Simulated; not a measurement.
HfO2 with two functionals, pressure −1 GPa

Take HfO₂ in the fluorite structure (space group Fm-3m, No. 225; a = 5.0981 Å) as the base.

(Cell as relaxed with PBE.)

Levels (PAW, earlier PAW set): PBE (420 eV, no SOC); r2SCAN (500 eV, no spin-orbit coupling).

Each level relaxes its own structure.

| base | PBE | r2SCAN |
|---|---|---|
| volume per atom | 11.04 Å³ | 10.79 Å³ |
| lattice parameter a | 5.098 Å | 5.059 Å |
| band gap | 3.75 eV | 4.30 eV |

Now apply this change: hydrostatic tension (pressure −1 GPa).

```json
[
 {"quantity": "band gap", "PBE": "3.74 eV", "r2SCAN": "…"},
 {"quantity": "gap character", "PBE": "direct at X", "r2SCAN": "…"},
 {"quantity": "shift of the gap caused by the change", "PBE": "-0.01 eV", "r2SCAN": "…"},
 {"quantity": "lattice parameter a", "PBE": "5.105 Å", "r2SCAN": "…"}
]
```

Q: Given the PBE results, estimate those of r2SCAN.

A: 
- band gap, r2SCAN: 4.29 eV
- gap character, r2SCAN: direct at X
- shift of the gap caused by the change, r2SCAN: -0.01 eV
- lattice parameter a, r2SCAN: 5.065 Å

PBE's band gap lies 0.555 eV below r2SCAN's; PBE's lattice parameter a lies 0.040 Å above r2SCAN's (0.8 %); the two agree on the gap character and shift of the gap caused by the change. Neither level is exact; r2SCAN is the comparison here, not a measurement.

With Hf present, leaving out spin-orbit coupling can change the band edges. Load acts through the strain it causes; cell and atoms are relaxed under it. Stability against distortions was not tested. This is not the structure that HfO2 has at room temperature and ambient pressure.
